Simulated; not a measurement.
Structure of liquid or glassy (it is in mid-quench) Al28O44Ti (periodic cell): The frame is taken from the quench, at a set temperature of 2175 K (mean kinetic temperature of the ramp that ends there 2399 K), run with the CHGNet potential and a short-range wall. O atoms were pushed apart under 1.9 Å during the dynamics, to hinder bonds among them. The volume is set by the preparation, not predicted. It is a model cell: composition and starting density were chosen by hand, and all elements were melted together. The stretch lasted under a few ps.

```
CELL_PARAMETERS angstrom
      9.29475     0.00000     0.00000
      0.00000     9.29475     0.00000
      0.00000     0.00000     9.29475
ATOMIC_POSITIONS crystal
  Al 0.79986 0.70582 0.77684
  Al 0.25987 0.12826 0.24182
  Al 0.03438 0.13403 0.03000
  Al 0.17296 0.45701 0.35481
  Al 0.29634 0.72127 0.38717
  Al 0.64263 0.70762 0.43213
  Al 0.32397 0.74263 0.76215
  Al 0.93007 0.75167 0.31337
  Al 0.64507 0.20631 0.10726
  Al 0.03130 0.87986 0.56738
  Al 0.67989 0.69674 0.07909
  Al 0.32660 0.66851 0.05345
  Al 0.40952 0.93637 0.07911
  Al 0.88668 0.09348 0.39083
  Al 0.29441 0.99799 0.57766
  Al 0.50245 0.37576 0.31468
  Al 0.18039 0.47089 0.83162
  Al 0.26556 0.17168 0.86631
  Al 0.70056 0.26457 0.57346
  Al 0.75007 0.96494 0.94811
  Al 0.01472 0.77915 0.94943
  Al 0.02190 0.23482 0.63263
  Al 0.59537 0.97270 0.30713
  Al 0.56282 0.98515 0.63215
  Al 0.97389 0.50493 0.09033
  Al 0.77862 0.42504 0.34153
  Al 0.79734 0.38542 0.88527
  Al 0.50415 0.48676 0.94030
  O  0.61861 0.07911 0.48174
  O  0.34428 0.37818 0.82604
  O  0.98102 0.51397 0.90416
  O  0.23445 0.09237 0.02156
  O  0.86367 0.29215 0.43693
  O  0.42171 0.63271 0.87391
  O  0.54719 0.55083 0.12114
  O  0.81964 0.34898 0.70207
  O  0.66764 0.78306 0.60607
  O  0.74079 0.78544 0.27859
  O  0.94795 0.80425 0.74956
  O  0.96268 0.93298 0.37013
  O  0.76359 0.05468 0.23004
  O  0.09586 0.64035 0.37107
  O  0.51514 0.37371 0.52506
  O  0.12972 0.34954 0.52578
  O  0.34890 0.53159 0.41449
  O  0.07646 0.17969 0.21928
  O  0.48773 0.10052 0.16633
  O  0.06076 0.42964 0.22294
  O  0.79767 0.78144 0.94227
  O  0.33977 0.29210 0.28862
  O  0.36818 0.78734 0.19962
  O  0.19649 0.80782 0.56822
  O  0.89432 0.06787 0.58675
  O  0.67463 0.31778 0.24867
  O  0.85310 0.21247 0.98836
  O  0.99674 0.71900 0.11345
  O  0.52107 0.83146 0.40982
  O  0.36174 0.14629 0.68551
  O  0.68235 0.54521 0.45223
  O  0.64519 0.99365 0.79422
  O  0.21244 0.76319 0.93125
  O  0.81230 0.51105 0.16850
  O  0.26054 0.49584 0.01282
  O  0.39270 0.90365 0.70911
  O  0.27763 0.98282 0.36074
  O  0.61803 0.30922 0.96781
  O  0.70134 0.56335 0.86829
  O  0.97230 0.97163 0.98247
  O  0.57209 0.86599 0.06105
  O  0.22624 0.57575 0.69318
  O  0.12283 0.04045 0.66086
  O  0.09724 0.27894 0.81385
  Ti 0.33208 0.40843 0.59220
```

All values below come from PBE, scalar-relativistic without spin-orbit coupling (plane waves to 420 eV, PAW). Sampling: the zone centre alone; Fermi-Dirac width 0.1 eV; no spin polarisation.

Question: What static pressure (without the ions' kinetic part) does the frame have on this sampling and cutoff?

Answer: 3.28 GPa

Question: Predict the force on each atom.

Answer: 
```
atom     Fx     Fy     Fz
----  -----  -----  -----
Al1   -4.23  -1.04  -3.47
Al2   -1.42   1.18   0.71
Al3   -2.51   1.31   2.24
Al4   -0.90  -1.04   0.53
Al5   -1.62   3.07   0.35
Al6    1.57   3.55   1.51
Al7   -2.59  -1.09  -0.46
Al8    2.49   0.23  -4.24
Al9    3.23  -2.60   1.53
Al10  -2.70   4.02   2.99
Al11   0.59  -1.77   1.32
Al12  -0.45  -2.58  -0.84
Al13  -1.76   1.46   0.81
Al14  -1.07   2.40  -1.14
Al15  -3.96   0.30  -0.80
Al16  -0.83   1.74   0.88
Al17  -2.67  -1.34   5.00
Al18   1.31   3.64  -7.46
Al19   1.00  -0.49  -0.21
Al20   1.78   0.98  -0.81
Al21   0.25   3.46  -2.58
Al22  -1.59  -3.01   1.35
Al23   1.88   1.03  -0.39
Al24   1.18  -3.75   2.26
Al25   2.13   2.97   0.30
Al26   3.48   3.32  -1.47
Al27  -0.27  -0.83   0.50
Al28   1.21  -3.42   0.01
O29   -0.16   2.06  -0.06
O30    3.07  -2.68  -2.13
O31   -0.06  -0.17  -1.09
O32    2.08  -1.98   2.03
O33   -0.94  -1.14   0.98
O34    2.15   3.10  -0.25
O35   -1.79   1.19   0.14
O36   -0.49  -1.34  -1.06
O37    1.88  -0.52   2.21
O38    0.17  -1.98  -0.48
O39    3.09  -0.46  -2.44
O40    2.51  -5.40   1.55
O41   -2.00   0.83  -0.42
O42    0.09   1.93   0.65
O43    1.51  -2.45   0.21
O44    2.68   1.03  -0.72
O45   -0.20   1.61  -0.79
O46   -0.49  -2.32  -0.54
O47   -0.79  -1.89   0.04
O48    0.09  -1.39  -0.27
O49   -1.19   0.38   3.41
O50   -0.46   1.12   0.53
O51   -2.42  -1.29  -0.98
O52    3.86  -1.61  -1.82
O53   -1.01   2.15  -1.24
O54   -5.24  -1.37   1.10
O55    0.11   0.92   0.25
O56   -0.27  -2.36   4.50
O57   -5.38   1.74  -0.67
O58    1.27   2.15  -0.51
O59    2.26  -5.73  -1.08
O60    1.40   1.53   2.32
O61   -0.46   2.22  -0.93
O62   -1.73   1.89   0.47
O63   -1.17   0.34   2.43
O64    2.56  -0.59  -0.53
O65    0.78   0.88   1.87
O66   -2.32   3.38  -3.51
O67   -0.87  -1.91   0.08
O68   -1.26  -1.46  -0.89
O69    3.24  -0.40  -1.17
O70    1.40   0.56  -2.65
O71    0.85   0.61  -0.79
O72    0.84  -0.82   0.88
Ti73  -0.68  -2.03   2.92
```
(forces in eV/Å)
